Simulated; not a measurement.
# AlN-ML (1×1) on WS2 (1×1), started at antiparallel, shifted by (1/3,2/3) (WS2 trigonal-prismatic (1H); facing N atop S, held by symmetry; AlN-ML a predicted or substrate-bound sheet, here free; layers strained to one cell)

Methods: PBE+D3(BJ) (plane waves to 420 eV, PAW); PBE+D3(BJ) with spin-orbit coupling (plane waves to 420 eV, PAW); HSE06 (plane waves to 420 eV, PAW). Geometries and values that name no level are of the first. Values not marked SOC have no spin–orbit coupling. Its k-point mesh 12×12×1, Fermi–Dirac width 0.01 eV. HSE06 ran on meshes of its own (9×9×1); its edges and gaps are taken over the mesh and over extra points off it, mostly where PBE has its edges. A dipole correction is on. The type of alignment is that without spin–orbit coupling, which lifts the valence edge of WS2 at K and can turn so small a valence offset round, making the alignment type I.

```
Quantity                                                                                                          Result
---------------------------------------------------------------------------------------------------  -------------------
gap between facing atomic planes                                                                                  3.52 Å
step of the vacuum level across the stack (top less bottom)                                                     -0.14 eV
in-plane strain of AlN-ML against the same sheet relaxed alone                                                    +1.2 %
interaction energy of the frozen layers                                                                     -19.4 meV/Å²
interaction energy without the D3 term at this geometry                                                      +3.5 meV/Å²
PBE gap over the mesh and listed points off it                                                           1.73 eV, direct
valence and conduction edges under the vacuum level of the lower face                                   5.51 and 3.77 eV
HSE06 gap at the same geometry                                                                                   2.42 eV
PBE+SOC gap at the same geometry                                                                                 1.64 eV
valence and conduction offsets, upper less lower, from the shift of the potential inside the sheets   +0.15 and +1.04 eV
pair of offsets from the separate layers' vacuum levels                                               +0.41 and +1.29 eV
alignment without SOC                                                                                type II (staggered)
```

```yaml
crystal:
  lattice:
    - [3.15936, 0.00000, 0.00000]
    - [-1.57968, 2.73608, 0.00000]
    - [0.00000, 0.00000, 24.49000]
  atoms:
    - { symbol: S, position: [0.66667, 0.33333, 0.36436] }
    - { symbol: W, position: [0.33333, 0.66667, 0.42872] }
    - { symbol: S, position: [0.66667, 0.33333, 0.49306] }
    - { symbol: Al, position: [0.00000, 0.00000, 0.63665] }
    - { symbol: N, position: [0.66667, 0.33333, 0.63703] }
```
